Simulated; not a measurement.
**Quick settings and what they miss: MgSe (Fm-3m, 2 atoms in the cell)**

Self-consistent single point.

```xyz
2
Lattice="0.0000 2.7485 2.7485 2.7485 0.0000 2.7485 2.7485 2.7485 0.0000" Properties=species:S:1:pos:R:3 pbc="T T T"
Mg     0.0000     0.0000     0.0000
Se     2.7485     2.7485     2.7485
```

Level of theory: PBE, harder PAW files (source: dft) (plane waves).

Base settings: basis.ecutwfc = 620 eV; kpoints.mp_grid.grid = 7 7 7; hamiltonian.xc = pbe; hamiltonian.pseudopotentials = {kind: paw, source: dft}; scf.occupations.method = fermi_dirac; scf.occupations.width = 0.05 eV.

Tight run (finer mesh or higher cutoff; not a proven limit): basis.ecutwfc: 620 eV → 870 eV; kpoints.mp_grid.grid: 7 7 7 → 10 10 10; scf.convergence.dr2_threshold: default (1e-07 eV) → 1e-09 eV. It gave gap on the k-point mesh 1.78 eV; pressure 0.38 GPa.

Quick runs, as changes from the base:
- A: the base itself
- B: basis.ecutwfc: 620 eV → 310 eV; kpoints.mp_grid.grid: 7 7 7 → 8 8 8; scf.occupations.width: 0.05 eV → 0.2 eV
- C: basis.ecutwfc: 620 eV → 495 eV; kpoints.mp_grid.grid: 7 7 7 → 2 2 2; scf.occupations.method: fermi_dirac → methfessel_paxton; scf.occupations.width: 0.05 eV → 0.5 eV; scf.convergence.dr2_threshold: default (1e-07 eV) → 0.0001 eV
- D: basis.ecutwfc: 620 eV → 370 eV; kpoints.mp_grid.grid: 7 7 7 → 1 1 1; hamiltonian.xc: pbe → lda; scf.occupations.method: fermi_dirac → methfessel_paxton; scf.occupations.width: 0.05 eV → 0.136 eV [LDA (PW92)]
- E: basis.ecutwfc: 620 eV → 370 eV; kpoints.mp_grid.grid: 7 7 7 → 3 3 3; hamiltonian.xc: pbe → lda; scf.convergence.dr2_threshold: default (1e-07 eV) → 0.0001 eV [LDA (PW92)]
- F: kpoints.mp_grid.grid: 7 7 7 → 4 4 4; hamiltonian.xc: pbe → b3lyp [B3LYP]
- G: kpoints.mp_grid.grid: 7 7 7 → 4 4 4; hamiltonian.xc: pbe → hse06 [HSE06]

Energies are extrapolated to zero smearing width, which holds to low order in the width alone.

Dashes: gap of C, D, left out as unsure on this mesh or at this smearing; energy of D, E, F, G, another energy zero; count of F, G, another kind of functional, whose work the count does not hold.

Gaps are read on each run's own mesh, which may miss the band edges.

† marks runs with another functional, U, potentials or spin treatment: their distance from the tight run is not a convergence error alone.

The count of work is k-points × plane waves × bands × iterations; it is no time. 

Pressures in the table are the program's without its Pulay estimate, at a fixed set of plane waves; the tight run's value above holds the estimate.

The starting cell comes from a database of computed structures (which also holds hypothetical and non-ambient phases and stackings), without a prior relaxation at this level. Its lattice was rescaled by a random factor within 2.5 % of one.

| run | energy less tight (meV/atom) | pressure less tight (GPa) | gap on the mesh less tight (eV) | count of work / tight |
|---|---|---|---|---|
| A | 1.0 | 0.00 | 0.208 | 0.22 |
| B | 3991.1 | -168.86 | -0.047 | 0.13 |
| C | 810.6 | 5.01 | – | 0.017 |
| D† | – | -9.29 | – | 0.0050 |
| E† | – | -43.63 | 0.354 | 0.014 |
| F† | – | 0.96 | 1.289 | – |
| G† | – | -1.13 | 0.843 | – |

Among the runs at the tight run's level, the energy misses run from 1.0 to 3991.1 meV/atom.

Left out of this page: 1 run of the series unsound by tests on forces, stress, charge or solver warnings.

Keys are those of the program.
